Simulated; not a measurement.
Take WS2 (space group R3m, No. 160; a = 3.172 Å, c = 18.725 Å (hexagonal axes); layered, stacked along the Cartesian z axis) as the base.

Computed with r2SCAN+rVV10 (PAW, no spin-orbit coupling), earlier PAW set.

Before the change:

Band gap: 1.16 eV

The change: the layers are restacked (two layers a cell, second shifted by a/√3 one way, start P-6m2; a/√3 is a third of the long diagonal of a hexagonal layer's cell, and shifts in brackets are in units of the in-plane vectors) and relaxed.

Starting cell:

```
CELL_PARAMETERS angstrom
     -1.58600    -2.74704     0.00000
     -1.58600     2.74704     0.00000
      0.00000     0.00000   -12.48338
ATOMIC_POSITIONS crystal
  S  0.66667 0.33333 0.00000
  W  0.00000 0.00000 0.87485
  S  0.66667 0.33333 0.74977
  S  0.00000 0.00000 0.50000
  W  0.33333 0.66667 0.37485
  S  0.00000 0.00000 0.24977
```

Task: What happens to the gap character, energy relative to the base and band gap?

Result: The gap character (in this cell's own zone, which can be folded) comes out as indirect, Γ → K–Γ (47 % along); the energy hardly moves; the band gap is still 1.16 eV.

Spin-orbit coupling, missing from the scalar runs, can matter with W. Stability against distortions was not tested. Labels are those of the standard path for the cell's own space group.
